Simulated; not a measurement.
The reference is AlP in the zinc blende structure (space group F-43m, No. 216; a = 5.5078 Å). Axes: x, y, z lie along the cube axes.

Structures relaxed with PBE (PAW, without spin-orbit coupling).

Base:

Simulated powder pattern, Cu Kα, λ = 1.54184 Å (kinematic, ideal powder, no thermal factors, no anomalous dispersion; the 10 strongest lines at most, above 2 %, up to 2θ = 90°):

```json
[
 {"2θ (°)": "28.06", "I/Imax (%)": "100", "hkl": "(111)"},
 {"2θ (°)": "46.64", "I/Imax (%)": "67", "hkl": "(220)"},
 {"2θ (°)": "55.32", "I/Imax (%)": "40", "hkl": "(311)"},
 {"2θ (°)": "68.09", "I/Imax (%)": "10", "hkl": "(400)"},
 {"2θ (°)": "75.20", "I/Imax (%)": "16", "hkl": "(331)"},
 {"2θ (°)": "86.58", "I/Imax (%)": "22", "hkl": "(422)"}
]
```

After one change:

Simulated powder pattern, Cu Kα, λ = 1.54184 Å (kinematic, ideal powder, no thermal factors, no anomalous dispersion; the 10 strongest lines at most, above 2 %, up to 2θ = 90°):

| 2θ (°) | I/Imax (%) |
|---|---|
| 27.84 | 100 |
| 27.99 | 100 |
| 28.25 | 99 |
| 28.73 | 100 |
| 46.31 | 46 |
| 46.48 | 45 |
| 46.50 | 45 |
| 46.94 | 44 |
| 47.12 | 44 |
| 47.96 | 41 |

Which change produced these results?
A. biaxial strain +2.16 %, plane normal [001], relaxed out of plane
B. tensor shear ε_yz = −0.69 %
C. strain tensor (xx, yy, zz, yz, xz, xy) = (+0.90, −1.13, −1.12, −1.46, +0.81, +0.42) %
D. uniaxial strain ε_yy = −0.66 %

C, strain tensor (xx, yy, zz, yz, xz, xy) = (+0.90, −1.13, −1.12, −1.46, +0.81, +0.42) %. Its volume per atom is 20.60 Å³ against 20.88 Å³, and its space group is P1 (No. 1).

No phonon test of stability was made.
